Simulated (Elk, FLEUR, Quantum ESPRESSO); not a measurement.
Code comparison for ErBPd3 (Pm-3m, 5 atoms in the cell)

Self-consistent single point.

```xyz
5
Lattice="4.3047 0.0000 0.0000 0.0000 4.3047 0.0000 0.0000 0.0000 4.3047" Properties=species:S:1:pos:R:3 pbc="T T T"
Er     0.0000     0.0000     0.0000
B      2.1524     2.1524     2.1524
Pd     0.0000     2.1524     2.1524
Pd     2.1524     0.0000     2.1524
Pd     2.1524     2.1524     0.0000
```
Moments meant for the start (each program seeds them in its own way; μB, in the order of the atoms Er B Pd Pd Pd): 3.0 0.0 0.0 0.0 0.0.

All programs got the same cell, k-point mesh and kind of occupations, and each started with a moment on Er alone, though not of the same size (FLEUR: 2.0 μB) (in Elk's words: spinpol = true; swidth = 0.00367493 Ha); potentials, basis and cutoffs are each program's usual ones.

| code | model | size of the net moment (μB/atom) | cutoff |
|---|---|---|---|
| Elk | LDA (PW92), all-electron FP-LAPW, Elk's shipped species files, APW+lo basis with extra local orbitals | 0.51 | rgkmax 7.5 |
| Quantum ESPRESSO | LDA (PZ), SSSP 1.1.2 efficiency (PBE) pseudopotentials | 0.52 | 60 Ry |
| FLEUR | LDA (Perdew-Zunger), all-electron FLAPW (FLEUR), scalar-relativistic valence | 0.51 | Kmax 4.5 1/bohr |

The spread over the programs that give each value: size of the net moment within 0.01 μB/atom.

The starting cell comes from a database of computed structures (which also holds hypothetical and non-ambient phases and stackings), without a prior relaxation at this level. On Elk's run: Spin-orbit coupling is off. With one magnetic atom in the cell only a parallel order is possible. With U or open f shells several self-consistent states can exist. The f electrons are in the valence without U or exact exchange, which can misplace them near the Fermi level. Spin-orbit terms, which matter for f shells, are left out, so the moments are spin moments only and lack the large orbital moment of Er. Values depend on the basis (sphere radii, cutoffs, local orbitals), which need not be converged.

### Question
Why do the programs differ, and what cannot be compared?

### Answer
Differences of this kind can come from the potentials, where these differ, and from what each basis and cutoff leave unconverged. The valence holds different numbers of electrons (Quantum ESPRESSO 79, FLEUR 73). The zero of total energies and Fermi levels follows the potentials and each program's conventions, so they are not compared here. Elk and FLEUR treat all electrons, but the usual bases taken here (sphere radii, linearisation, local orbitals, empty states) were not tested for convergence, so the values are no reference for the others. The same LDA comes in different parametrisations, which differ slightly. Site moments depend on each program's spheres or projections; the total moment of the cell does not.

Left out of this page: unnamed code (with a known weakness of the program); GPAW (failed or unconverged).
